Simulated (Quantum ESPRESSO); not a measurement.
A short convergence ladder for PbTe (I4mm, 2 atoms in the cell)

```yaml
crystal:
  lattice:
    - [0.00000, 3.22031, 3.22031]
    - [3.22031, 0.00000, 3.22031]
    - [3.22031, 3.22031, 0.00000]
  atoms:
    - { symbol: Te, position: [0.50776, 0.50776, 0.49224] }
    - { symbol: Pb, position: [0.00000, 0.00000, 0.00000] }
```

Base method: PBE, GBRV 1.5 ultrasoft (PBE) pseudopotentials (plane waves; Quantum ESPRESSO).

Base settings: ecutwfc = 40 Ry; ecutrho = 200 Ry; occupations = smearing; smearing = fd; degauss = 0.0036749 Ry; potentials = {Te: te_pbe_v1.uspp.F.UPF, Pb: pb_pbe_v1.uspp.F.UPF}; K_POINTS = automatic 6 6 6 0 0 0; conv_thr = 1e-09 Ry; mixing_beta = 0.7.

**The width of Fermi-Dirac smearing**

The mesh stays at the base's, so the ladder's end is converged at best in this setting alone.

Only quantities that move along the ladder and can be compared are tabulated.

| degauss | free energy less the last step's (meV/atom) | pressure (GPa) | largest difference of a force vector from the last step's (eV/Å) |
|---|---|---|---|
| 0.073499 Ry | -681.14 | 5.39 | 0.081 |
| 0.036749 Ry | -95.13 | 2.80 | 0.037 |
| 0.0147 Ry | -3.04 | 2.47 | 0.005 |
| 0.0073499 Ry | -0.14 | 2.50 | 0.001 |
| 0.00147 Ry | 0.00 | 2.51 | 0.000 |

Widest degauss that holds the pressure within 0.5 GPa of the last step, with all finer ones: 0.036749 Ry; the step before is off by 2.9 GPa.

Widest degauss that holds the forces within 0.005 eV/Å of the last step, with all finer ones: 0.0073499 Ry; the step before is off by just over 0.005 eV/Å.

Widest degauss that holds the free energy within 1 meV/atom of the last step, with all finer ones: 0.0073499 Ry; the step before is off by 3.0 meV/atom.

On the base run: the starting cell has typed, rounded lattice constants, without a prior relaxation at this level. Its lattice was rescaled by up to half a per cent. One atom was moved a little off its site on purpose.
